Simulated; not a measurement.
A junction of SrO and LiCl (rock salt type) with the (001) plane, the lattice of SrO, plain interfaces has a valence offset of -0.03 eV and a conduction offset of +2.75 eV (LiCl less SrO; cell of 6/6 layers).

Plane-wave PAW runs of the program at 420 eV without spin–orbit coupling: superlattices relaxed at PBE give the line-up of the potential, and HSE06 the edges of the strained bulks, on coarser meshes and at the points of PBE's edges. Conduction edges are the lowest valleys, and lattices are PBE's, which mostly lie over measured ones. Materials are held in the type named, stable or not, and perovskites are cubic and untilted by symmetry.

The pair is picked from cases where an offset moves by 0.05 eV or more; larger jumps than 0.2 eV per 1 % of strain, or 0.6 eV, are left out as doubtful line-ups.

**Question.** How do they change on going to the (110) plane (cell of 7/7 layers)?

**Answer.** The valence offset moves by -0.46 eV to -0.49 eV, and the conduction offset moves by -0.50 eV to +2.25 eV.
